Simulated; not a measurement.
rock-salt LiF: the defect Y on the Li site (Y_Li)

Computed with PBE, PAW (plane waves to 420 eV). A 2×2×2 supercell of 64 sites was used; the energies come from a 2×2×2 shifted sampling of its zone. Site at the start: the Li site. Charged cells carry a point-charge image correction with potential alignment at far atoms. Dielectric constants: PBE linear response of the host. Host gap at this level: 8.83 eV. A cell of this size leaves errors of a few tenths of an eV. PBE underestimates the host's gap, which shifts levels and can delocalise carriers. Spin–orbit coupling is left out. Each state is the lowest found from its start, and only one spin state was tried per charge. The neutral defect holds two electrons more than Y³⁺ and was run without spin polarisation only: a triplet, which could lie lower, wasn't tried.

Formation energies E_f are given with the Fermi level at the valence-band maximum. Chemical conditions: F-rich (Δμ(Li) = -5.89 eV, Δμ(Y) = -16.46 eV, bounded by YF3 (Pnma); only phases computed here count, gases as isolated molecules at 0 K). Reference phases: Li: bcc Li, Y: hcp Y.

```tsv
charge	moment (μB)	point group	largest move off a lattice site (Å)	image correction with alignment (eV)	E_f, F-rich (eV)
+2†	not spin-polarised	–	0.22	2.14	–
+1†	1.0	–	0.35	0.83	–
0	not spin-polarised	C3v	0.56	0.00	16.52
−1†	1.0	–	1.23	-0.37	–
```

† Not settled in this cell, so no level is given: charge +2: a large or scattered potential alignment; charge +1: a large or scattered potential alignment; charge −1: a large or scattered potential alignment.

Point groups are those of the whole cell at tolerances of 0.03 and 0.1 Å ("near" where only the looser one holds); none is given for unsettled states.

Flagged in the runs: a strain field that reaches the edge of the cell.

All states together cost very roughly 100 core-minutes.
